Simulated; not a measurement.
The starting structures come from a database of crystals and need not be the phases stable at ambient conditions.

 Where the default PAW files enter, the runs use the earlier of the program's two default sets.

Inside the gap of an insulator the Bloch states are evanescent, with a wavenumber k + iκ along the transport direction.

Given:

```xyz
4
Lattice="4.3446 -0.0051 0.0000 0.0051 4.3446 0.0000 2.1698 -2.1749 6.4657" Properties=species:S:1:pos:R:3 pbc="T T T"
Pb     4.3816     0.0318     1.8163
Pb     2.2118     2.2067     4.6494
Se     2.2118     2.2067     1.8391
Se     4.3816     0.0318     4.6265
```

Space group of this cell: I4/mmm. The cell was relaxed by PBE-D3(BJ); by r2SCAN its mean pressure is 0.9 GPa.

Transport runs along the normal of the first two printed cell vectors, which is the tetragonal c axis of the conventional cell.

The gap is the functional's own. No spin-orbit coupling. Mid-gap values are interpolated on the energy grid.

Problem. State the band gap and the smallest decay constant κ at mid-gap according to r2SCAN.

Solution. Gap 0.82 eV on a 8×8×8 mesh; κ = 0.096 1/Å, at (0.125, 0.000) of the in-plane reciprocal vectors. At the zone centre, at the nearest computed energy, the slowest state has κ = 0.10 1/Å.
